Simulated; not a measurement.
# tetragonal PbTiO3 (0 0 1) on cubic SrTiO3 (0 0 1) (film strained to the substrate, faces as cut)

A periodic stack without vacuum, tetragonal PbTiO3 (0 0 1) on cubic SrTiO3 (0 0 1) (film strained to the substrate, faces as cut): substrate slab Sr4O10Ti3, film Pb3Ti3O9, surface cells [[0, 1], [-1, 0]] and [[0, 1], [-1, 0]], film strained by +2.5 and +2.5 %, faces OSr/OSr and Pb/O as cut (like faces can put a slab off its formula).

The start was prepared with a machine-learned potential, and the result is one local minimum, with the in-plane cell held and forces under 0.04 eV/Å; the film can end far from its bulk form.

These are PBE (plane waves to 420 eV, PAW) values and carry that method's errors. Spin–orbit coupling is left out; the runs are not spin-polarised. Its k-point mesh 6×6×1, Fermi–Dirac width 0.05 eV.

The interface area comes out as 15.5 Å², the period comes out as 26.36 Å and the gaps between the outermost planes at the two interfaces is 2.38 and 1.86 Å. The O–Sr contacts across the interfaces within 1.22 times the sum of covalent radii is 5, mean 2.70 Å and the Pb–Sr contacts across the interfaces within 1.22 times the sum of covalent radii is 5, mean 3.86 Å. The Sr–Ti contacts across the interfaces within 1.22 times the sum of covalent radii is 4, mean 3.42 Å and the O–Ti contacts across the interfaces within 1.22 times the sum of covalent radii comes out as 1, mean 2.06 Å. The two interfaces is unlike, so that offsets are their mean.

```
CELL_PARAMETERS angstrom
      3.93689     0.00001     0.07218
     -0.00037     3.93674     0.01945
      1.50629     2.10129    26.40094
ATOMIC_POSITIONS crystal
  Sr 0.12287 0.98472 0.01512
  O  0.60703 0.50273 0.01773
  Sr 0.04467 0.90794 0.16500
  Ti 0.58745 0.44352 0.08951
  O  0.06729 0.46188 0.09276
  O  0.56699 0.96113 0.09287
  O  0.52960 0.41707 0.16786
  Sr 0.96550 0.83309 0.31410
  Ti 0.50768 0.36771 0.23971
  O  0.99060 0.37509 0.24280
  O  0.49049 0.87451 0.24282
  O  0.45284 0.32830 0.31800
  Sr 0.88860 0.75879 0.45971
  Ti 0.42640 0.29691 0.39062
  O  0.91553 0.28555 0.39267
  O  0.41615 0.78400 0.39273
  O  0.37599 0.23615 0.46879
  Pb 0.33229 0.18761 0.55934
  Ti 0.80115 0.67461 0.63258
  O  0.85091 0.76449 0.55906
  O  0.81089 0.21165 0.63628
  O  0.30983 0.71935 0.63668
  Pb 0.26948 0.10028 0.71062
  Ti 0.73763 0.59369 0.78648
  O  0.76824 0.68099 0.71335
  O  0.72379 0.13169 0.78981
  O  0.22596 0.64365 0.78974
  Pb 0.20681 0.02190 0.86336
  Ti 0.66641 0.51563 0.93973
  O  0.68425 0.59919 0.86625
  O  0.64372 0.04701 0.94462
  O  0.14437 0.55198 0.94364
```
